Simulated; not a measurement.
A self-consistent single point of TiNb (Cmmm, 2 atoms in the cell) with the unnamed code.

Computed with PBEsol with spin-orbit coupling, PAW files made with PBE (plane waves; the unnamed code).

```
TiNb
1.0
    1.64101    -2.31805     0.00000
    1.64101     2.31805     0.00000
    0.00000     0.00000     4.64595
Ti Nb
1 1
Cartesian
  1.64101   0.00000   2.32298
  0.00000   0.00000   0.00000
```

Reference input (self-consistent single point, DFT, PBEsol, plane waves, PAW files made with PBE): basis.ecutwfc = 420 eV; kpoints.mp_grid.grid = 12 12 7; hamiltonian.xc = pbesol; hamiltonian.pseudopotentials = {kind: paw} (the program's default PAW files); scf.occupations.method = gaussian; scf.occupations.width = 0.272 eV. This run's input differs from it in these lines:

Unnamed-code input:
```diff
@@ -14,3 +14,6 @@
   xc: pbesol
-  pseudopotentials: { paw: { folder: ./paw }, kind: paw }
+  pseudopotentials: { paw: { folder: ./paw }, kind: paw_fr }
+magnetization:
+  noncollinear: true
+  spin_orbit: true
 scf:
```

Output, abridged:

```
SCF iter   1: F=—  HF=-6971.832710 eV  |F-HF|=—  |Δ(HF+E_count)|=         —  Δρ=1.01e-1  dr2=1.04e1  dr2_m=0.00e0 (ungated)  ethr=3.10e-3  |M|=0.00e0 ∫|m|=0.00e0 μB  |m|>n=0.0e0 m-floor=0.0e0 τ_xc=0.0e0  β_m=0.30  ⟨swp⟩=5.0  Hψ=12588  notcnv=0
all-band conjugate gradients solve this SCF's bands
preconditioner: auto → none
   [... lines left out ...]
SCF iter   8: F=—  HF=-6970.402040 eV  |F-HF|=—  |Δ(HF+E_count)|=   2.25e-6  Δρ=4.01e-5  dr2=5.07e-7  dr2_m=0.00e0 (ungated)  ethr=1.44e-7  |M|=0.00e0 ∫|m|=0.00e0 μB  |m|>n=0.0e0 m-floor=0.0e0 τ_xc=0.0e0  β_m=0.69  ⟨swp⟩=1.2  Hψ=2914  notcnv=0  defer=328
SCF iter   9: F=-6970.402040 eV  HF=-6970.402040 eV  |F-HF|=8.25e-9  |Δ(HF+E_count)|=   2.93e-8  Δρ=5.79e-6  dr2=1.17e-8  dr2_m=0.00e0 (ungated)  ethr=4.00e-10  |M|=0.00e0 ∫|m|=0.00e0 μB  |m|>n=0.0e0 m-floor=0.0e0 τ_xc=0.0e0  ⟨swp⟩=8.9  Hψ=12362  notcnv=0
SCF 1 converged in 9 iterations: F = -6970.402040 eV  dr2 = 1.17e-8
Magnetization: |M| = 0.0000 μB,  M = (+0.0000, +0.0000, +0.0000) μB
Absolute magnetization: 0.0000 μB (∫|m|)
  site 0: m = (+0.0000, +0.0000, +0.0000) μB, |m| = 0.0000 μB  (R = 1.17 Å)
  site 1: m = (+0.0000, +0.0000, +0.0000) μB, |m| = 0.0000 μB  (R = 1.17 Å)
Free energy (F): -6970.402040 eV
Internal energy: -6970.274345 eV  (E = F + TS)
E sigma→0 (E₀):  -6970.338192 eV
Entropy (-TS):   -0.127695 eV (-63.847 meV/atom)
Fermi energy:    15.350862 eV
--- Forces (eV/Å), atoms counted from 1 ---
  atom   1  Ti    -0.00000000     0.00000000     0.00000000
  atom   2  Nb     0.00000000     0.00000000     0.00000000
--- Stress (GPa, compression-positive) ---
       -5.574041       0.000000       0.000000
        0.000000      -5.506269       0.000000
        0.000000       0.000000      -5.561062
  P = ⅓ Tr σ = -5.5471 GPa (-55.471 kbar)
  The stress holds the Pulay correction. Without it, at fixed plane waves, as pw.x and ABINIT print it: P = -5.5751 GPa
```

The run converged in 9 iterations. Against the reference run the pressure hardly changes (-5.56 to -5.55 GPa).

The starting cell comes from a database of computed structures (which also holds hypothetical and non-ambient phases and stackings), without a prior relaxation at this level. With a pressure of about -6 GPa the cell is away from its equilibrium volume at this level. The unnamed code's pressure includes its estimate of the finite-basis (Pulay) stress.
